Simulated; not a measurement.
Starting geometry of a relaxation of a model of amorphous In₄₈O₇₀, as a machine-learned potential (CHGNet) left it. It is a model cell: composition and starting density were chosen by hand, and all elements were melted together. Formal charges leave 4 electrons over.

```
CELL_PARAMETERS angstrom
     12.13894     0.00000     0.00000
      0.00000    12.13894     0.00000
      0.00000     0.00000    12.13894
ATOMIC_POSITIONS crystal
  In 0.33335 0.90030 0.75426
  In 0.10206 0.34081 0.97065
  In 0.81210 0.73226 0.92668
  In 0.58079 0.99752 0.56663
  In 0.34928 0.83000 0.49622
  In 0.53711 0.46357 0.92327
  In 0.92517 0.04537 0.56143
  In 0.70452 0.98832 0.84406
  In 0.32114 0.70274 0.04838
  In 0.82409 0.81114 0.65910
  In 0.92703 0.57078 0.48604
  In 0.83228 0.42287 0.93402
  In 0.26825 0.63452 0.31672
  In 0.05407 0.83556 0.42428
  In 0.29109 0.33106 0.40281
  In 0.44938 0.60819 0.61665
  In 0.66022 0.55567 0.39545
  In 0.57853 0.66812 0.16292
  In 0.87064 0.68855 0.23234
  In 0.06285 0.59281 0.07459
  In 0.09933 0.78149 0.85945
  In 0.34697 0.44008 0.11722
  In 0.10277 0.29677 0.68045
  In 0.68055 0.92828 0.11052
  In 0.47184 0.05593 0.31575
  In 0.64684 0.82557 0.37546
  In 0.02009 0.13129 0.30669
  In 0.83504 0.30138 0.50822
  In 0.63740 0.23261 0.76977
  In 0.66832 0.37642 0.19851
  In 0.56723 0.29921 0.48413
  In 0.04939 0.40137 0.27823
  In 0.42798 0.95097 0.01825
  In 0.25640 0.17004 0.19274
  In 0.18309 0.56263 0.56204
  In 0.87355 0.19030 0.06552
  In 0.54920 0.73168 0.88382
  In 0.72982 0.11067 0.30750
  In 0.14664 0.04112 0.92603
  In 0.69798 0.53593 0.70867
  In 0.24837 0.53936 0.82573
  In 0.97362 0.57790 0.75946
  In 0.32254 0.21802 0.86567
  In 0.92650 0.13592 0.80953
  In 0.22657 0.09411 0.50727
  In 0.17041 0.86964 0.19296
  In 0.94406 0.91977 0.08336
  In 0.53582 0.19851 0.05683
  O  0.97358 0.06796 0.97855
  O  0.69816 0.37376 0.38781
  O  0.97136 0.54510 0.21535
  O  0.69440 0.86894 0.54037
  O  0.84167 0.62437 0.63508
  O  0.80659 0.57269 0.84843
  O  0.92613 0.72132 0.06093
  O  0.13464 0.04462 0.20159
  O  0.58779 0.03683 0.99306
  O  0.93572 0.87409 0.54086
  O  0.30535 0.97178 0.59273
  O  0.18248 0.65543 0.95191
  O  0.43398 0.39425 0.47351
  O  0.60780 0.60927 0.99576
  O  0.95636 0.25639 0.20419
  O  0.49162 0.25837 0.88499
  O  0.94062 0.21141 0.62894
  O  0.36699 0.52064 0.95750
  O  0.31455 0.51353 0.66818
  O  0.62223 0.97524 0.27114
  O  0.21091 0.35941 0.82848
  O  0.99305 0.83967 0.25395
  O  0.94154 0.40905 0.42860
  O  0.72555 0.78459 0.21105
  O  0.06737 0.66814 0.48283
  O  0.32727 0.13137 0.36957
  O  0.54111 0.58806 0.77744
  O  0.93541 0.75692 0.80048
  O  0.42381 0.78365 0.65267
  O  0.00477 0.49876 0.92757
  O  0.80818 0.65721 0.39594
  O  0.39573 0.60135 0.18099
  O  0.18176 0.68714 0.17563
  O  0.38919 0.80416 0.89823
  O  0.59289 0.12842 0.44078
  O  0.15993 0.43582 0.10817
  O  0.32990 0.65425 0.48054
  O  0.13562 0.64904 0.73674
  O  0.07098 0.03285 0.44966
  O  0.85109 0.99402 0.71955
  O  0.58993 0.06318 0.72409
  O  0.10470 0.88559 0.01695
  O  0.22149 0.82576 0.36717
  O  0.21130 0.19878 0.00743
  O  0.62331 0.20937 0.21265
  O  0.33769 0.04103 0.88577
  O  0.76007 0.15450 0.86813
  O  0.55209 0.81733 0.05458
  O  0.69037 0.28842 0.60912
  O  0.69207 0.80891 0.80266
  O  0.34502 0.31534 0.22997
  O  0.04986 0.46039 0.64335
  O  0.52264 0.37760 0.07995
  O  0.55232 0.68679 0.34185
  O  0.69275 0.54298 0.21961
  O  0.94358 0.28471 0.92214
  O  0.09981 0.15922 0.79151
  O  0.32950 0.85917 0.12533
  O  0.14329 0.25926 0.32470
  O  0.76596 0.33080 0.06161
  O  0.60630 0.55261 0.56135
  O  0.67773 0.39659 0.82984
  O  0.41589 0.09212 0.14214
  O  0.82362 0.04416 0.16592
  O  0.16595 0.92050 0.79315
  O  0.21760 0.25635 0.55883
  O  0.86155 0.14407 0.41811
  O  0.48663 0.91923 0.43506
  O  0.19236 0.48640 0.38342
  O  0.79718 0.90162 0.98065
```

Level of theory: PBE, scalar-relativistic without spin-orbit coupling (plane waves to 420 eV, PAW). Sampling: the zone centre alone; Fermi-Dirac width 0.02 eV; no spin polarisation. The cell may change its volume and shape.

Cut-offs for bonds: In-In 3.12 Å, In-O 2.72 Å, O-O 1.58 Å. Two cations that share two anions don't count as bonded, nor two that share one unless they lie closer than In-In 3.04 Å.

**Question.** What does the relaxation do?

**Answer.** The energy falls by 15 meV/atom in 17 steps, and the largest force component goes from 0.67 to 0.017 eV/Å. The run converged. The volume changes by -1.7 %, to 1757.8 Å³ (the energy change holds a step of up to some meV/atom where a fresh plane-wave basis is taken at the new cell). Stress components of up to 0.0 GPa stay. Mean coordination at one set of cut-offs (metal atoms count anions alone where O, N, F or Cl are present): In 5.25 to 5.27, O 3.60 to 3.61.

**Question.** Which 6 atoms move most, and how (Å, apart from the cell's own change and a common shift)?

**Answer.** 
```tsv
atom	dx	dy	dz
In43	0.56	-0.28	-1.06
O69	-0.38	0.17	-0.11
O59	0.30	0.08	0.04
O64	0.25	0.13	-0.03
O100	-0.19	0.11	-0.13
O92	-0.14	-0.08	0.13
```
